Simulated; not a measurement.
# The (000-1) surface of wurtzite AlN, N-terminated, SH on every top atom (bottom of the slab: 3 H on 4 bottom sites)

Method: r2SCAN, at the PBE geometry and the start's symmetry (plane waves to 500 eV, PAW).

Model: 51-atom slab, 14.3 Å thick at the start with caps and adatoms, 4x4x1 mesh, Fermi-Dirac 0.025 eV, dipole correction, single point; no symmetry held, on the structure that PBE left; spin-polarised, no spin-orbit, no U. The starting moment vanished. The program's check for a lower electronic state was not made. It is one candidate, not shown to be the stable structure of the face.

- gap of the slab on its k-mesh: 0.63 eV
- highest filled level below the top vacuum level: 3.55 eV
- magnetic moment of the cell: 0.00 μB
- cost: around 23 core-minutes (rough)
